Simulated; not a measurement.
A constructed model of the (111)A surface of zinc-blende GaP, Ga-terminated, 2x2 Si adatom at H3 (bottom of the slab: 3 H on 4 bottom sites)

Calculation: PBE (plane waves to 420 eV, PAW).

Set-up: 36 atoms, 12.7 Å thick at the start with caps and adatoms (thin: gaps and levels are the slab's own); mesh 3x3x1; 0.025 eV smearing; dipole correction on; 8 atoms held, the rest relaxed; start symmetry kept, larger cells not searched; spin-polarised, ending with about 0.8 μB a cell, a value that depends on the mesh; orders that need a larger cell were not tried, no spin-orbit, no U. The slab shows no gap over 0.04 eV on its mesh. In PBE it is, or lies within 0.01 eV a 1x1 cell of, the lowest of the 2 structures of its composition computed so far; subsurface sites and larger cells were not tried.

The work function of the top face comes out as 4.39 eV, the energy released by relaxation is 1.75 eV and the cost is around 40 core-minutes (rough).
